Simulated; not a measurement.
Take Be in the hcp (Mg type) structure (space group P6_3/mmc, No. 194; a = 2.264 Å, c = 3.561 Å) as the base. Axes: x lies along a and z along c of the hexagonal cell.

All numbers come from PBE (PAW; 420 eV plane waves; no SOC), earlier PAW set.

Base values:

| Quantity | Value |
|---|---|
| Shortest interatomic distance | 4.174 bohr |
| Band gap | zero |

The change: a free-standing slab of 6 layers (6 atoms, 1 a layer) is cut normal to the z axis, with 15 Å of vacuum and the in-plane cell held at bulk.

**Question.** Predict the new change of the spacing d23 from its bulk value of 1.780 Å, excess energy per area of both faces, change of the spacing d12 from its bulk value of 1.780 Å, shortest interatomic distance and band gap.

**Answer.** The change of the spacing d23 from its bulk value of 1.780 Å amounts to +1.3 %; the excess energy per area of both faces (slab less bulk energy over the cell's area: twice a surface energy) is 3.6 J/m² (uncertain by up to 0.2 J/m²); the change of the spacing d12 from its bulk value of 1.780 Å amounts to +2.8 %; the shortest interatomic distance rises by 0.0344 bohr to 4.209 bohr; the band gap stays zero.

Slab and bulk use different k-meshes, which limits the precision of the excess energy. Stability against distortions was not tested.
